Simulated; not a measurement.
Consider W in the bcc (W type) structure (space group Im-3m, No. 229; a = 3.1835 Å).

The other end (x = 1) is Mo in the bcc (W type) structure (space group Im-3m, No. 229): 15.79 Å³/atom, gap zero.

Calculations: DFT with PBE, PAW potentials and a 420 eV plane-wave cutoff, spin-orbit coupling left out.

Mo replaces a fraction x of W; each row is one arrangement (x, atoms in the cell, starting space group or random), fully relaxed.

One change was made to it. Results:

The mixing energy comes out as 0.00 eV/atom (to 0.01 eV only: unlike meshes or grids); the shortest interatomic distance shrinks by 0.8 pm, from 275.7 pm to 274.9 pm.

Problem. Which of these changes matches the shifts?
A) x(Mo) = 0.75, 4 atoms, Cmmm
B) x(Mo) = 0.333, 3 atoms, P-3m1
C) x(Mo) = 0.5, 4 atoms, Cmme

Solution. B, x(Mo) = 0.333, 3 atoms, P-3m1. For comparison, the shortest interatomic distance in the other runs: x(Mo) = 0.75, 4 atoms, Cmmm gives 273.5 pm; x(Mo) = 0.5, 4 atoms, Cmme gives 273.7 pm.

Each cell is one ordered arrangement of few atoms, which overstates ordering effects compared with a random alloy. Stability against distortions was not tested. All final runs are without spin polarisation.
